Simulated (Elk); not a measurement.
# How far to go with the basis cutoff: GaP (R3m, 2 atoms in the cell)

```
CELL_PARAMETERS angstrom
      0.00000     2.73318     2.73318
      2.73318     0.00000     2.73318
      2.73318     2.73318     0.00000
ATOMIC_POSITIONS crystal
  Ga 0.00528 0.00528 0.00528
  P  0.25000 0.25000 0.25000
```

Method: Elk with PBE, all-electron FP-LAPW, Elk's shipped species files, default APW+lo basis.

Base settings: xctype = 20; rgkmax = 7; stype = 3; swidth = 0.000734986 Ha; ngridk = 3 3 3; rmtscf = 0.89.

The second cell is the first with its lattice scaled by 0.98.

The mesh stays at the base's, so the ladder's end is converged at best in this setting alone.

Only quantities that move along the ladder and can be compared are tabulated; the gap is left out on so coarse a mesh.

The starting cell has typed, rounded lattice constants, without a prior relaxation at this level. Its lattice was rescaled by up to half a per cent. One atom was moved a little off its site on purpose. Values depend on the basis (sphere radii, cutoffs, local orbitals), which need not be converged.

Steps (rgkmax): 4.14; 4.43; 4.7; 4.95; 5.19; 5.42; 5.86; 6.26; 6.64; 7; 7.34; 7.67; 8.13; 8.57; 9.26.

**Question.** What is the coarsest rgkmax that holds the energy of the compressed cell less the first within 2 meV/atom of the last step, with all finer ones?

**Answer.** 7.67; the step before is off by 3.7 meV/atom.

**Question.** What is the coarsest rgkmax that holds the free energy within 5 meV/atom?

**Answer.** Not settled: the last two steps still differ by 6.0 meV/atom, over half the tolerance, so the ladder does not show it.

```tsv
rgkmax	free energy less the last step's (meV/atom)	energy of the compressed cell less the first (meV/atom)
4.14	3321.92	280.52
4.43	2585.77	-193.01
4.7	1956.79	-132.35
4.95	1376.94	69.22
5.19	1040.90	82.34
5.42	860.86	54.08
5.86	486.34	41.64
6.26	267.33	56.82
6.64	163.79	51.17
7	95.20	55.39
7.34	56.70	48.59
7.67	33.66	51.42
8.13	15.85	51.79
8.57	5.97	52.66
9.26	0.00	52.34
```
